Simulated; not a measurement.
Unnamed-code run on BaAlSiH (P3m1, 4 atoms in the cell): self-consistent single point.

Method: PBEsol, default PAW files made with PBE (plane waves; the unnamed code).

The change in words: lattice scaled by 0.98; basis.ecutwfc: 420 eV → 335 eV. Reference geometry:
```xyz
4
Lattice="4.3126 0.0000 0.0000 -2.1563 3.7348 0.0000 0.0000 0.0000 5.2362" Properties=species:S:1:pos:R:3 pbc="T T T"
Ba     0.0000     0.0000     0.0523
Al     2.1563     1.2449     2.4362
Si     0.0000     2.4899     2.8397
H      2.1563     1.2449     0.7064
```

Reference input (self-consistent single point, DFT, PBEsol, plane waves, default PAW files made with PBE): basis.ecutwfc = 420 eV; kpoints.mp_grid.grid = 7 7 5; hamiltonian.xc = pbesol; hamiltonian.pseudopotentials = {kind: paw} (the program's default PAW files); scf.occupations.method = fermi_dirac; scf.occupations.width = 0.02 eV. This run's input differs from it in these lines:

Unnamed-code input:
```diff
@@ -2,5 +2,5 @@
   lattice:
-    - [4.312559, 0.000000, 0.000000]
-    - [-2.156279, 3.734785, 0.000000]
-    - [0.000000, 0.000000, 5.236237]
+    - [4.226308, 0.000000, 0.000000]
+    - [-2.113153, 3.660089, 0.000000]
+    - [0.000000, 0.000000, 5.131512]
   atoms:
@@ -11,3 +11,3 @@
 basis:
-  ecutwfc: 420.0
+  ecutwfc: 335.0
 kpoints:
```

Log, with long lists cut:

```
SCF iter   1: F=—  HF=-7026.162805 eV  |F-HF|=—  |Δ(HF+E_count)|=         —  Δρ=4.86e-3  dr2=2.16e-2  ethr=1.77e-3  ⟨swp⟩=7.5  Hψ=3071  notcnv=0
all-band conjugate gradients solve this SCF's bands
preconditioner: auto → Resta (q_TF=auto, 2.131 Å⁻¹)
SCF iter   2: F=—  HF=-7026.156868 eV  |F-HF|=—  |Δ(HF+E_count)|=   5.94e-3  Δρ=2.40e-3  dr2=5.42e-3  ethr=1.20e-4  ⟨swp⟩=2.3  Hψ=829  notcnv=0
SCF iter   3: F=—  HF=-7026.155575 eV  |F-HF|=—  |Δ(HF+E_count)|=   1.29e-3  Δρ=3.04e-4  dr2=1.04e-4  ethr=3.01e-5  ⟨swp⟩=2.1  Hψ=706  notcnv=0
SCF iter   4: F=—  HF=-7026.155561 eV  |F-HF|=—  |Δ(HF+E_count)|=   1.40e-5  Δρ=9.62e-5  dr2=1.37e-5  ethr=5.79e-7  ⟨swp⟩=2.0  Hψ=590  notcnv=0
SCF iter   5: F=—  HF=-7026.155649 eV  |F-HF|=—  |Δ(HF+E_count)|=   8.77e-5  Δρ=2.42e-5  dr2=7.39e-7  ethr=7.59e-8  ⟨swp⟩=2.9  Hψ=650  notcnv=0
SCF iter   6: F=-7026.155649 eV  HF=-7026.155649 eV  |F-HF|=1.06e-9  |Δ(HF+E_count)|=   5.90e-8  Δρ=4.35e-6  dr2=2.30e-8  ethr=5.56e-10  ⟨swp⟩=5.1  Hψ=2097  notcnv=0
SCF 1 converged in 6 iterations: F = -7026.155649 eV  dr2 = 2.30e-8
Free energy (F): -7026.155649 eV
Internal energy: -7026.155649 eV  (E = F + TS)
E sigma→0 (E₀):  -7026.155649 eV
Fermi energy:    7.743054 eV
--- Forces (eV/Å), atoms counted from 1 ---
  atom   1  Ba    -0.00000000    -0.00000000    -0.16430844
  atom   2  Al    -0.00000000     0.00000000     0.36894436
  atom   3  Si     0.00000000    -0.00000000     0.10770481
  atom   4  H      0.00000000    -0.00000000    -0.31228427
--- Stress (GPa, compression-positive) ---
        2.782774      -0.000000      -0.000000
       -0.000000       2.782774      -0.000000
        0.000000      -0.000000       1.069981
  P = ⅓ Tr σ = 2.2118 GPa (22.118 kbar)
  The stress holds the Pulay correction. Without it, at fixed plane waves, as pw.x and ABINIT print it: P = 1.7475 GPa
```

The run converged in 6 iterations. Against the reference run the free energy goes up by 10.2 meV/atom, the pressure goes from -1.41 to 2.21 GPa, the largest force goes from 0.200 to 0.369 eV/Å and the gap on the mesh hardly changes (0.885 to 0.892 eV).

The starting cell comes from a database of computed structures (which also holds hypothetical and non-ambient phases and stackings), without a prior relaxation at this level. Its lattice was rescaled by up to half a per cent. One atom was moved a little off its site on purpose. For this run, on top of that: lattice scaled by 0.98. The unnamed code's pressure includes its estimate of the finite-basis (Pulay) stress. The cutoff lies below the one recommended for these files.
